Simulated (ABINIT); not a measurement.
ABINIT run on KF (I4mm, 2 atoms in the cell): self-consistent single point.

Level of theory: PBE, norm-conserving pseudopotentials (PseudoDojo nc-sr-05 PBE standard) (plane waves; ABINIT 10.0.3).

The change in words: lattice scaled by 0.98. Reference geometry:
```xyz
2
Lattice="0.0000 2.6884 2.6884 2.6884 0.0000 2.6884 2.6884 2.6884 0.0000" Properties=species:S:1:pos:R:3 pbc="T T T"
K      0.0000     0.0000     0.0500
F      2.6884     2.6884     2.6884
```

Reference input (self-consistent single point, DFT, PBE, plane waves, norm-conserving pseudopotentials (PseudoDojo nc-sr-05 PBE standard)): pseudos = [K.upf, F.upf]; ecut = 1143 eV; ixc = 11; occopt = 3; tsmear = 0.00183747 Ha; ngkpt = 4 4 4; nshiftk = 1; shiftk = 0 0 0; potentials = PseudoDojo nc-sr-05 PBE standard; nband = 13; kptopt = 1; nstep = 50. This run's input differs from it in these lines:

```diff
@@ -3,6 +3,6 @@
 pseudos "K.upf, F.upf"
-acell 7.1846185123 7.1846185123 7.1846185123
+acell 7.0409274783 7.0409274783 7.0409274783
 rprim
         -0.0000000000    0.7071067812    0.7071067812
-         0.7071067812    0.0000000000    0.7071067812
+         0.7071067812   -0.0000000000    0.7071067812
          0.7071067812    0.7071067812    0.0000000000
@@ -13,4 +13,4 @@
 xcart
-         5.0802924703    5.0802924703    0.0944832794
-         5.0802924703    5.0802924703    5.0802924703
+         4.9786875657    4.9786875657    0.0925936313
+         4.9786875657    4.9786875657    4.9786875657
 ecut 1143 eV
```

Log, with long lists cut:

```
--- !BeginCycle
solver: {iscf: 7, nstep: 50, nline: 4, wfoptalg: 0, }
tolerances: {tolvrs: 1.00E-10, }
...

     iter   Etot(hartree)      deltaE(h)  residm     vres2
 ETOT  1  -54.717532120640    -5.472E+01 1.171E-01 6.845E+02
 ETOT  2  -54.699406721130     1.813E-02 1.120E-01 6.450E+02
 ETOT  3  -54.818087104689    -1.187E-01 5.714E-03 3.981E+01
 ETOT  4  -54.823654774529    -5.568E-03 2.936E-03 3.303E-01
 ETOT  5  -54.823666423539    -1.165E-05 6.208E-04 5.954E-02
   [... 3 lines left out ...]
 ETOT  9  -54.823673641703    -4.904E-10 2.793E-04 5.454E-08
 ETOT 10  -54.823673641712    -8.917E-12 1.011E-04 1.473E-09
 ETOT 11  -54.823673641712     7.105E-14 2.077E-04 1.037E-10
 ETOT 12  -54.823673641712    -4.405E-13 7.199E-05 3.549E-13
 At SCF step   12       vres2   =  3.55E-13 < tolvrs=  1.00E-10 =>converged.

 Cartesian components of stress tensor (hartree/bohr^3)
  sigma(1 1)= -9.88848710E-05  sigma(3 2)=  0.00000000E+00
  sigma(2 2)= -9.88848710E-05  sigma(3 1)=  0.00000000E+00
  sigma(3 3)= -1.03994274E-04  sigma(2 1)=  0.00000000E+00

 ----iterations are completed or convergence reached----

 reduced coordinates (array xred) for    2 atoms
       0.009298999995      0.009298999995      0.990700999976
       0.499999999986      0.499999999986      0.499999999986
 cartesian forces (eV/Angstrom) at end:
    1      0.00000000000000     0.00000000000000    -0.09528694777773
    2     -0.00000000000000    -0.00000000000000     0.09528694777773
 frms,max,avg= 5.5013945E-02 9.5286948E-02   0.000E+00  0.000E+00  1.782E-07 e/A
   [... lines left out ...]
 Fermi (or HOMO) energy (hartree) =   0.20012   Average Vxc (hartree)=  -0.31928
   [... lines left out ...]
total_energy        : -5.48236736417121E+01
total_energy_eV     : -1.49182802807999E+03
band_energy         : -5.19966301408157E+00
...

-Cartesian components of stress tensor (GPa)         [Pressure=  2.9594E+00 GPa]
- sigma(1 1)= -2.90929286E+00  sigma(3 2)=  0.00000000E+00
- sigma(2 2)= -2.90929286E+00  sigma(3 1)=  0.00000000E+00
- sigma(3 3)= -3.05961666E+00  sigma(2 1)=  0.00000000E+00

 Calculation completed.
```

The run converged in 12 iterations. Against the reference run the free energy rises by 12.6 meV/atom, the pressure goes from 0.70 to 2.96 GPa, the largest force goes from 0.073 to 0.095 eV/Å and the gap on the mesh goes from 6.102 to 6.427 eV.

The starting cell has typed, rounded lattice constants, without a prior relaxation at this level. Its lattice was rescaled by up to half a per cent. One atom was moved a little off its site on purpose. For this run, on top of that: lattice scaled by 0.98.
